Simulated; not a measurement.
System: O vacancy in spinel ZnGa2O4 (charge state +2). Level of theory: PBE, PAW (plane waves to 420 eV).

56-site cell at the relaxed PBE lattice, the Γ point alone, smearing 0.01 eV, spin-restricted, no finite-size correction. Static, classical nuclei. The charge state is imposed; whether it is stable for some Fermi level was not computed. Forms of the defect that were not tried may lie lower.

Barriers: single points on a 2×2×2 k-point mesh shifted by half a step at the bands' geometries (they differ from the bands' own by up to 0.06 eV, and are uncertain by about as much).

Relaxed starting cell (atoms counted from 1):

```yaml
crystal:
  lattice:
    - [8.44821, 0.00000, 0.00000]
    - [0.00000, 8.44821, 0.00000]
    - [0.00000, 0.00000, 8.44821]
  atoms:
    - { symbol: Zn, position: [0.99642, 0.00390, 0.49327] }
    - { symbol: Zn, position: [0.28596, 0.71438, 0.28675] }
    - { symbol: Ga, position: [0.37409, 0.12638, 0.37492] }
    - { symbol: Ga, position: [0.62505, 0.87582, 0.37887] }
    - { symbol: Ga, position: [0.84658, 0.87899, 0.12219] }
    - { symbol: Ga, position: [0.12135, 0.15367, 0.12224] }
    - { symbol: O, position: [0.35555, 0.13641, 0.13612] }
    - { symbol: O, position: [0.61230, 0.11279, 0.38717] }
    - { symbol: O, position: [0.13597, 0.37664, 0.13679] }
    - { symbol: O, position: [0.38792, 0.88760, 0.38870] }
    - { symbol: O, position: [0.36248, 0.36476, 0.36326] }
    - { symbol: O, position: [0.89373, 0.10663, 0.11651] }
    - { symbol: O, position: [0.13534, 0.13644, 0.35645] }
    - { symbol: Zn, position: [0.99647, 0.50784, 0.99726] }
    - { symbol: Zn, position: [0.25380, 0.25113, 0.75000] }
    - { symbol: Ga, position: [0.37410, 0.62622, 0.87475] }
    - { symbol: Ga, position: [0.62531, 0.37500, 0.87575] }
    - { symbol: Ga, position: [0.87494, 0.37498, 0.62613] }
    - { symbol: Ga, position: [0.12453, 0.62228, 0.62583] }
    - { symbol: O, position: [0.11359, 0.38536, 0.61581] }
    - { symbol: O, position: [0.36246, 0.63785, 0.63634] }
    - { symbol: O, position: [0.61231, 0.61401, 0.88835] }
    - { symbol: O, position: [0.13597, 0.86435, 0.62444] }
    - { symbol: O, position: [0.38631, 0.38803, 0.88837] }
    - { symbol: O, position: [0.35558, 0.86494, 0.86472] }
    - { symbol: O, position: [0.88758, 0.61400, 0.61312] }
    - { symbol: O, position: [0.13534, 0.64483, 0.86475] }
    - { symbol: Zn, position: [0.49239, 0.00393, 0.99723] }
    - { symbol: Zn, position: [0.74922, 0.74653, 0.75000] }
    - { symbol: Ga, position: [0.87377, 0.12656, 0.87461] }
    - { symbol: Ga, position: [0.12140, 0.87895, 0.84739] }
    - { symbol: Ga, position: [0.37808, 0.87577, 0.62584] }
    - { symbol: Ga, position: [0.62532, 0.12537, 0.62615] }
    - { symbol: O, position: [0.61500, 0.88673, 0.61577] }
    - { symbol: O, position: [0.86476, 0.13554, 0.63875] }
    - { symbol: O, position: [0.11571, 0.10648, 0.89460] }
    - { symbol: O, position: [0.63794, 0.36243, 0.63875] }
    - { symbol: O, position: [0.89380, 0.88466, 0.89459] }
    - { symbol: O, position: [0.86480, 0.36240, 0.86557] }
    - { symbol: O, position: [0.38636, 0.11276, 0.61313] }
    - { symbol: O, position: [0.63792, 0.13555, 0.86559] }
    - { symbol: Zn, position: [0.50283, 0.49749, 0.50354] }
    - { symbol: Zn, position: [0.74914, 0.25120, 0.25465] }
    - { symbol: Ga, position: [0.87397, 0.62622, 0.37490] }
    - { symbol: Ga, position: [0.12454, 0.37525, 0.37889] }
    - { symbol: Ga, position: [0.37802, 0.37524, 0.12535] }
    - { symbol: Ga, position: [0.62502, 0.62228, 0.12532] }
    - { symbol: O, position: [0.61492, 0.38535, 0.11438] }
    - { symbol: O, position: [0.86385, 0.64474, 0.13610] }
    - { symbol: O, position: [0.11275, 0.61240, 0.38867] }
    - { symbol: O, position: [0.62364, 0.86442, 0.13682] }
    - { symbol: O, position: [0.88754, 0.38804, 0.38719] }
    - { symbol: O, position: [0.86397, 0.86497, 0.35632] }
    - { symbol: O, position: [0.38790, 0.61238, 0.11353] }
    - { symbol: O, position: [0.63559, 0.63790, 0.36327] }
```
Cell charge +2.

End state 1 differs by these moves (Å; atoms that move under 0.08 Å are left out):

```json
[
 {"atom": "2", "element": "Zn", "Δx": "-0.34", "Δy": "0.27", "Δz": "-0.36"},
 {"atom": "5", "element": "Ga", "Δx": "0.24", "Δy": "-0.04", "Δz": "0.06"},
 {"atom": "6", "element": "Ga", "Δx": "0.02", "Δy": "-0.25", "Δz": "0.03"},
 {"atom": "9", "element": "O", "Δx": "0.01", "Δy": "-0.12", "Δz": "0.01"},
 {"atom": "10", "element": "O", "Δx": "-0.02", "Δy": "-0.01", "Δz": "-0.12"},
 {"atom": "12", "element": "O", "Δx": "-0.07", "Δy": "0.05", "Δz": "-0.02"},
 {"atom": "14", "element": "Zn", "Δx": "0.02", "Δy": "-0.07", "Δz": "0.07"},
 {"atom": "15", "element": "Zn", "Δx": "-0.07", "Δy": "-0.07", "Δz": "-0.02"},
 {"atom": "16", "element": "Ga", "Δx": "-0.03", "Δy": "-0.25", "Δz": "-0.02"},
 {"atom": "21", "element": "O", "Δx": "0.02", "Δy": "0.05", "Δz": "0.07"},
 {"atom": "23", "element": "O", "Δx": "0.06", "Δy": "0.01", "Δz": "0.17"},
 {"atom": "24", "element": "O", "Δx": "-0.01", "Δy": "-0.12", "Δz": "-0.01"},
 {"atom": "25", "element": "O", "Δx": "-2.04", "Δy": "0.17", "Δz": "2.04"},
 {"atom": "28", "element": "Zn", "Δx": "0.36", "Δy": "0.27", "Δz": "0.34"},
 {"atom": "31", "element": "Ga", "Δx": "-0.21", "Δy": "-0.06", "Δz": "0.21"},
 {"atom": "32", "element": "Ga", "Δx": "-0.06", "Δy": "-0.04", "Δz": "-0.24"},
 {"atom": "34", "element": "O", "Δx": "-0.08", "Δy": "-0.01", "Δz": "-0.01"},
 {"atom": "38", "element": "O", "Δx": "-0.17", "Δy": "0.01", "Δz": "-0.06"},
 {"atom": "51", "element": "O", "Δx": "0.12", "Δy": "-0.01", "Δz": "0.02"},
 {"atom": "53", "element": "O", "Δx": "0.01", "Δy": "-0.01", "Δz": "0.08"}
]
```

**Question.** What is the computed forward and backward barriers to end state 1 (PBE, PAW)?

**Answer.** forward 1.15 eV, backward 1.15 eV; at the saddle point atom 25 has neighbours Ga at 1.86; 2 Zn at 2.08 Å. The saddle point's order was not checked, and it lies on a symmetry element of the cell, where a band can be held.

End state 2 differs by these moves (Å; atoms that move under 0.08 Å are left out):

```tsv
atom	element	Δx	Δy	Δz
1	Zn	0.06	-0.06	0.00
2	Zn	-0.30	0.30	-0.27
5	Ga	0.27	-0.27	0.00
6	Ga	0.27	-0.27	0.00
7	O	0.17	0.00	0.01
9	O	0.00	-0.17	-0.01
12	O	1.79	-1.79	0.00
14	Zn	0.06	-0.13	0.00
23	O	-0.01	0.01	0.12
28	Zn	0.13	-0.06	0.00
30	Ga	0.04	-0.04	-0.23
31	Ga	0.04	-0.04	0.23
35	O	-0.01	0.01	-0.12
36	O	-0.08	0.08	0.00
38	O	-0.08	0.08	0.00
43	Zn	-0.30	0.30	0.27
49	O	0.00	-0.17	0.01
51	O	0.17	0.00	-0.01
```

**Question.** Estimate the forward and backward barriers to end state 2 that PBE, PAW returns for this input.

**Answer.** forward 1.56 eV, backward 1.56 eV; at the saddle point atom 12 has neighbours 2 Ga at 1.77 Å. The saddle point's order was not checked, and it lies on a symmetry element of the cell, where a band can be held.

End state 3 differs by these moves (Å; atoms that move under 0.08 Å are left out):

```json
[
 {"atom": "1", "element": "Zn", "Δx": "0.09", "Δy": "0.00", "Δz": "0.09"},
 {"atom": "2", "element": "Zn", "Δx": "-0.61", "Δy": "0.00", "Δz": "-0.61"},
 {"atom": "3", "element": "Ga", "Δx": "0.03", "Δy": "0.23", "Δz": "0.03"},
 {"atom": "4", "element": "Ga", "Δx": "0.23", "Δy": "0.03", "Δz": "0.00"},
 {"atom": "5", "element": "Ga", "Δx": "0.23", "Δy": "-0.03", "Δz": "0.00"},
 {"atom": "6", "element": "Ga", "Δx": "0.03", "Δy": "-0.23", "Δz": "0.03"},
 {"atom": "7", "element": "O", "Δx": "0.07", "Δy": "0.00", "Δz": "0.07"},
 {"atom": "8", "element": "O", "Δx": "-0.06", "Δy": "-0.05", "Δz": "-0.02"},
 {"atom": "9", "element": "O", "Δx": "0.01", "Δy": "-0.10", "Δz": "0.01"},
 {"atom": "10", "element": "O", "Δx": "-2.34", "Δy": "0.00", "Δz": "-2.33"},
 {"atom": "11", "element": "O", "Δx": "0.01", "Δy": "0.10", "Δz": "0.01"},
 {"atom": "13", "element": "O", "Δx": "0.07", "Δy": "0.00", "Δz": "0.07"},
 {"atom": "14", "element": "Zn", "Δx": "0.00", "Δy": "-0.09", "Δz": "0.00"},
 {"atom": "23", "element": "O", "Δx": "0.07", "Δy": "0.01", "Δz": "0.10"},
 {"atom": "25", "element": "O", "Δx": "0.07", "Δy": "-0.01", "Δz": "0.10"},
 {"atom": "28", "element": "Zn", "Δx": "0.09", "Δy": "0.00", "Δz": "0.09"},
 {"atom": "31", "element": "Ga", "Δx": "0.00", "Δy": "-0.03", "Δz": "0.23"},
 {"atom": "32", "element": "Ga", "Δx": "0.00", "Δy": "0.03", "Δz": "0.23"},
 {"atom": "34", "element": "O", "Δx": "-0.08", "Δy": "-0.02", "Δz": "-0.08"},
 {"atom": "36", "element": "O", "Δx": "-0.02", "Δy": "0.05", "Δz": "-0.06"},
 {"atom": "38", "element": "O", "Δx": "-0.08", "Δy": "0.02", "Δz": "-0.08"},
 {"atom": "40", "element": "O", "Δx": "-0.02", "Δy": "-0.05", "Δz": "-0.06"},
 {"atom": "42", "element": "Zn", "Δx": "0.00", "Δy": "0.09", "Δz": "0.00"},
 {"atom": "51", "element": "O", "Δx": "0.10", "Δy": "0.01", "Δz": "0.07"},
 {"atom": "53", "element": "O", "Δx": "0.10", "Δy": "-0.01", "Δz": "0.07"}
]
```

**Question.** Predict the forward and backward barriers to end state 3 from PBE, PAW.

**Answer.** forward 2.55 eV, backward 2.55 eV; at the saddle point atom 10 has neighbours 2 Ga at 2.13; Zn at 1.81 Å. The saddle point's order was not checked, and it lies on a symmetry element of the cell, where a band can be held.
